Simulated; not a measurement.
Pair distribution function (Cl-Li) of LiCl (rock salt), cell Li32Cl32, started from the crystal [in the run: it stayed crystalline; mean temperature 442 K (target 440 K); density 1.88 g/cm³, volume +10 % from the start crystal's; Γ point only, which a denser mesh shifts by -0.1 GPa in pressure and 0.00 eV/Å in forces], from MD at 442 K. All values below come from PBE (plane waves, PAW). Volume per atom 18.75 Å³, mean pressure 0.0 GPa.

(r (Å), g(r)): (1.58, 0.00); (1.62, 0.00); (1.66, 0.00); (1.70, 0.00); (1.74, 0.00); (1.78, 0.00); (1.82, 0.00); (1.86, 0.00); (1.90, 0.00); (1.94, 0.00); (1.98, 0.00); (2.02, 0.01); (2.06, 0.02); (2.10, 0.09); (2.14, 0.27); (2.18, 0.55); (2.22, 1.01); (2.26, 1.56); (2.30, 2.43); (2.34, 3.04); (2.38, 3.68); (2.42, 3.89); (2.46, 4.37); (2.50, 4.18); (2.54, 4.02); (2.58, 3.95); (2.62, 3.75); (2.66, 3.46); (2.70, 3.04); (2.74, 2.74); (2.78, 2.59); (2.82, 2.27); (2.86, 2.06); (2.90, 1.70); (2.94, 1.55); (2.98, 1.28); (3.02, 1.19); (3.06, 1.06); (3.10, 0.79); (3.14, 0.71); (3.18, 0.58); (3.22, 0.50); (3.26, 0.39); (3.30, 0.33); (3.34, 0.26); (3.38, 0.20); (3.42, 0.14); (3.46, 0.11); (3.50, 0.08); (3.54, 0.06); (3.58, 0.04); (3.62, 0.03); (3.66, 0.03); (3.70, 0.03); (3.74, 0.03); (3.78, 0.04); (3.82, 0.05); (3.86, 0.05); (3.90, 0.10); (3.94, 0.12); (3.98, 0.16); (4.02, 0.23); (4.06, 0.32); (4.10, 0.39); (4.14, 0.45); (4.18, 0.58); (4.22, 0.69); (4.26, 0.83); (4.30, 0.94); (4.34, 1.06); (4.38, 1.21); (4.42, 1.28); (4.46, 1.39); (4.50, 1.53); (4.54, 1.54); (4.58, 1.62); (4.62, 1.56); (4.66, 1.55); (4.70, 1.46); (4.74, 1.33); (4.78, 1.28); (4.82, 1.11); (4.86, 1.04); (4.90, 0.89); (4.94, 0.74); (4.98, 0.63); (5.02, 0.50); (5.06, 0.42); (5.10, 0.34); (5.14, 0.31)

Problem. Read off where the first shell ends and the number of neighbours in it.

Solution. first minimum near 3.7 Å (g down to about 0.03); 6.0 Li round each Cl and 6.0 Cl round each Li in the shell, from n = 4πρ∫r²g(r)dr.
